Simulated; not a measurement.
Results of r²SCAN (PAW) for AlB2-type CrB2.

Settings: plane-wave cutoff 500 eV, 18×18×14 k mesh (along the axes of the cell as run), Fermi–Dirac smearing 0.05 eV, spin-polarised start, scalar-relativistic PAW data made under PBE.

Cell (relaxed at this level):

```
CELL_PARAMETERS angstrom
      2.98005     0.00000     0.00000
     -1.49003     2.58080     0.00000
      0.00000     0.00000     3.05516
ATOMIC_POSITIONS crystal
  Cr 0.00000 0.00000 0.00000
  B  0.66667 0.33333 0.50000
  B  0.33333 0.66667 0.50000
```

Give the computed magnetic moment (largest site, within a sphere).


- magnetic moment (largest site, within a sphere): 1.98 μB

The run finds no gap.

Note: the order is ferromagnetic, the only one that a cell with one Cr atom allows; no other was tried. Real CrB2 is an itinerant antiferromagnet with a spiral order and a much smaller moment.

Moments are spin moments.

Static lattice: no zero-point or thermal effects.

It cost very roughly 3 core-minutes of CPU time.
